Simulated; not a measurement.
Starting structure for Al on the 1x1 (0001) surface of hexagonal WC (cut with top plane W), one in a 2x2 cell, started at the site 'bridge W-W (span 2.9 Å)'.

Host crystal: hexagonal WC, a metal or without a clear band gap (PBE).

```yaml
crystal:
  lattice:
    - [5.84411, 0.00000, 0.00000]
    - [-2.92206, 5.06115, 0.00000]
    - [0.00000, 0.00000, 28.00000]
  atoms:
    - { symbol: W, position: [0.00000, 0.00000, 0.34912] }
    - { symbol: W, position: [0.00000, 0.50000, 0.34912] }
    - { symbol: W, position: [0.50000, 0.00000, 0.34912] }
    - { symbol: W, position: [0.50000, 0.50000, 0.34912] }
    - { symbol: C, position: [0.33333, 0.16667, 0.39763] }
    - { symbol: C, position: [0.33333, 0.66667, 0.39763] }
    - { symbol: C, position: [0.83333, 0.16667, 0.39763] }
    - { symbol: C, position: [0.83333, 0.66667, 0.39763] }
    - { symbol: W, position: [0.00000, 0.00000, 0.44911] }
    - { symbol: W, position: [0.00000, 0.50000, 0.44911] }
    - { symbol: W, position: [0.50000, 0.00000, 0.44911] }
    - { symbol: W, position: [0.50000, 0.50000, 0.44911] }
    - { symbol: C, position: [0.33333, 0.16667, 0.50000] }
    - { symbol: C, position: [0.33333, 0.66667, 0.50000] }
    - { symbol: C, position: [0.83333, 0.16667, 0.50000] }
    - { symbol: C, position: [0.83333, 0.66667, 0.50000] }
    - { symbol: W, position: [0.00000, 0.00000, 0.55089] }
    - { symbol: W, position: [0.00000, 0.50000, 0.55089] }
    - { symbol: W, position: [0.50000, 0.00000, 0.55089] }
    - { symbol: W, position: [0.50000, 0.50000, 0.55089] }
    - { symbol: C, position: [0.33333, 0.16667, 0.60237] }
    - { symbol: C, position: [0.33333, 0.66667, 0.60237] }
    - { symbol: C, position: [0.83333, 0.16667, 0.60237] }
    - { symbol: C, position: [0.83333, 0.66667, 0.60237] }
    - { symbol: W, position: [0.00000, 0.00000, 0.65088] }
    - { symbol: W, position: [0.00000, 0.50000, 0.65088] }
    - { symbol: W, position: [0.50000, 0.00000, 0.65088] }
    - { symbol: W, position: [0.50000, 0.50000, 0.65088] }
    - { symbol: Al, position: [0.50000, 0.25000, 0.74088] }
```

Method: PBE (plane waves to 420 eV, PAW).

Slab: 29 atoms, 8.4 Å thick at the start under the adsorbate (thin: gaps and levels are the slab's own); k 6x6x1, smearing 0.1 eV, dipole-corrected; 12 atoms held, the rest relaxed; held to the start's symmetry, so lower structures may exist; no spin, no spin-orbit, no U, no dispersion correction. Held atoms (counted from 1): 1, 2, 3, 4, 5, 6, 7, 8, 9, 10, 11, 12.

Task: Which atoms move most when this structure relaxes, how far, and what energy is gained?

Result: the energy falls by 0.31 eV. At the end it is bonded to 3 W. In PBE it is, or lies within 0.03 eV of, the lowest of the starts that converged. Moves over a fifth of the largest (Å, atoms counted from 1):

| atom | Δx | Δy | Δz |
|---|---|---|---|
| Al29 | 0.71 | 0.41 | -0.40 |

Path of the relaxation:

```json
[
 {"step": "1", "E − E_final (eV)": "0.314", "largest force component (eV/Å)": "0.956"},
 {"step": "2", "E − E_final (eV)": "0.142", "largest force component (eV/Å)": "0.778"},
 {"step": "3", "E − E_final (eV)": "0.072", "largest force component (eV/Å)": "0.386"},
 {"step": "4", "E − E_final (eV)": "0.052", "largest force component (eV/Å)": "0.154"},
 {"step": "6", "E − E_final (eV)": "0.027", "largest force component (eV/Å)": "0.261"},
 {"step": "7", "E − E_final (eV)": "0.005", "largest force component (eV/Å)": "0.106"},
 {"step": "8", "E − E_final (eV)": "0.000", "largest force component (eV/Å)": "0.020"},
 {"step": "9", "E − E_final (eV)": "0.000", "largest force component (eV/Å)": "0.020"}
]
```
